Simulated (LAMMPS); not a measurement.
Consider a symmetric tilt boundary about [1-10] in Al (fcc), boundary plane (223) of one grain on (-2-23) of the other (0 K).

Level of theory: classical force field (static), pair style eam, file Al_jnp.eam (LAMMPS).

Starting crystal:

Al has the cubic space group Fm-3m (No. 225), the fcc (Cu type) structure, Pearson symbol cF4. Lattice parameters: a = 3.9876 Å, b = 3.9876 Å, c = 3.9876 Å, α = 90.00°, β = 90.00°, γ = 90.00°. Al on 4a has 12 Al at 2.820 Å (cuboctahedral). (Neighbours: up to the widest gap in distance over summed covalent radii, below 1.35, at either atom.)

**Question.** Give the largest excess energy of an atom, the boundary energy (lowest found) as this potential yields it.

**Answer.** largest excess energy of an atom: 0.10 eV; boundary energy (lowest found): 0.379 J/m².
